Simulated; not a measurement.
Base system: CoSn (space group P6/mmm, No. 191; non-magnetic).

```
CoSn
1.0
    5.21781     0.00000     0.00000
   -2.60891     4.51876     0.00000
    0.00000     0.00000     4.17247
Co Sn
3 3
Direct
  0.50000   0.00000   0.00000
  0.50000   0.50000   0.00000
  0.00000   0.50000   0.00000
  0.00000   0.00000   0.00000
  0.33333   0.66667   0.50000
  0.66667   0.33333   0.50000
```

Cartesian axes are those of the cell as printed.

Method: DFT with PBEsol, PAW potentials and a 420 eV plane-wave cutoff, no SOC.

Before the change:

| Property | Result |
|---|---|
| Pressure | 0.0 GPa |
| Shortest interatomic distance | 2.573 Å |

The change: biaxial strain −3.61 %, plane normal [001], relaxed out of plane (Cartesian); in-plane vectors clamped, the third vector and the atoms free.

**Question.** What does the calculation give for the pressure and shortest interatomic distance after the change?

**Answer.** The pressure (mean of the normal stresses, compression positive) goes from zero to 9.5 GPa; the shortest interatomic distance decreases by 0.058 Å to 2.515 Å.

Whether these cells are dynamically stable was not tested. Starting moments died away, wholly or in part, for the base; another magnetic solution may exist. All final runs are without spin polarisation.
